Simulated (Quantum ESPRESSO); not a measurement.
**Short convergence ladders for CdSe (R3m, 2 atoms in the cell)**

```xyz
2
Lattice="2.1497 -1.2411 3.5104 0.0000 2.4823 3.5104 -2.1497 -1.2411 3.5104" Properties=species:S:1:pos:R:3 pbc="T T T"
Cd     0.0000     0.0000     0.0500
Se     0.0000     0.0000     2.6328
```

Base method: LDA (PZ), PSlibrary PAW (LDA) pseudopotentials (plane waves; Quantum ESPRESSO 7.5).

Base settings: ecutwfc = 45 Ry; ecutrho = 540 Ry; occupations = smearing; smearing = fd; degauss = 0.000734986 Ry; potentials = {Cd: Cd.pz-n-kjpaw_psl.1.0.0.UPF, Se: Se.pz-n-kjpaw_psl.1.0.0.UPF}; K_POINTS = automatic 3 3 3 0 0 0; conv_thr = 1e-11 Ry.

The count of work is k-points × plane waves × bands × iterations; it is no time. 

**The cutoff for other potential files**

Level: DFT, LDA (PZ), plane waves, GBRV 1.5 ultrasoft (LDA) pseudopotentials.

In this ladder: pseudopotentials = {Cd: cd_lda_v1.uspp.F.UPF, Se: se_lda_v1.uspp.F.UPF}. Moved along: ecutrho.

The second cell is the first with its lattice scaled by 0.98.

The mesh stays at the base's, so the ladder's end is converged at best in this setting alone.

Only quantities that move along the ladder and can be compared are tabulated; the gap is left out on so coarse a mesh.

```tsv
ecutwfc	free energy less the last step's (meV/atom)	energy of the compressed cell less the first (meV/atom)	pressure (GPa)	largest difference of a force vector from the last step's (eV/Å)	count of work / last
18 Ry	2697.88	194.32	-85.66	0.008	0.11
22 Ry	402.60	8.78	-17.42	0.004	0.13
28 Ry	80.58	10.22	-0.87	0.001	0.19
34 Ry	68.91	10.20	-1.32	0.001	0.28
40 Ry	48.88	10.24	-0.96	0.000	0.32
48 Ry	45.46	10.09	-0.93	0.000	0.46
60 Ry	14.71	10.32	-1.36	0.000	0.64
80 Ry	0.00	10.23	-0.83	0.000	1.0
```

Coarsest ecutwfc that holds the energy of the compressed cell less the first within 1 meV/atom of the last step, with all finer ones: 28 Ry, at 0.19 of the last step's count of work; the step before is off by 1.4 meV/atom.

Coarsest ecutwfc that holds the free energy within 5 meV/atom: not settled: the last two steps still differ by 15 meV/atom, over half the tolerance, so the ladder does not show it.

Coarsest ecutwfc that holds the pressure within 1 GPa: not settled: the last two steps still differ by 0.53 GPa, over half the tolerance, so the ladder does not show it.

At the lowest cutoff the pressure lies 84.8 GPa under the last step's, the usual sign of Pulay stress in an incomplete plane-wave basis.

**The density cutoff**

The second cell is the first with its lattice scaled by 0.98.

The mesh stays at the base's, so the ladder's end is converged at best in this setting alone.

Only quantities that move along the ladder and can be compared are tabulated; the gap is left out on so coarse a mesh.

| ecutrho | free energy less the last step's (meV/atom) | energy of the compressed cell less the first (meV/atom) | pressure (GPa) | largest difference of a force vector from the last step's (eV/Å) |
|---|---|---|---|---|
| 90 Ry | -275.42 | 25.79 | 1.73 | 0.142 |
| 135 Ry | -49.70 | 16.18 | 0.35 | 0.007 |
| 180 Ry | -0.93 | 9.26 | -1.33 | 0.002 |
| 225 Ry | -0.52 | 9.54 | -1.43 | 0.000 |
| 270 Ry | -0.18 | 9.43 | -1.41 | 0.001 |
| 360 Ry | -0.04 | 9.44 | -1.42 | 0.000 |
| 450 Ry | -0.01 | 9.44 | -1.42 | 0.000 |
| 540 Ry | -0.01 | 9.44 | -1.42 | 0.000 |
| 720 Ry | 0.00 | 9.44 | -1.42 | 0.000 |

Coarsest ecutrho that holds the pressure within 0.05 GPa of the last step, with all finer ones: 225 Ry; the step before is off by 0.09 GPa.

Coarsest ecutrho that holds the forces within 0.02 eV/Å of the last step, with all finer ones: 135 Ry; the step before is off by 0.14 eV/Å.

Coarsest ecutrho that holds the free energy within 2 meV/atom of the last step, with all finer ones: 180 Ry; the step before is off by 50 meV/atom.

On the base run: the starting cell has typed, rounded lattice constants, without a prior relaxation at this level. Its lattice was rescaled by up to half a per cent. One atom was moved a little off its site on purpose.
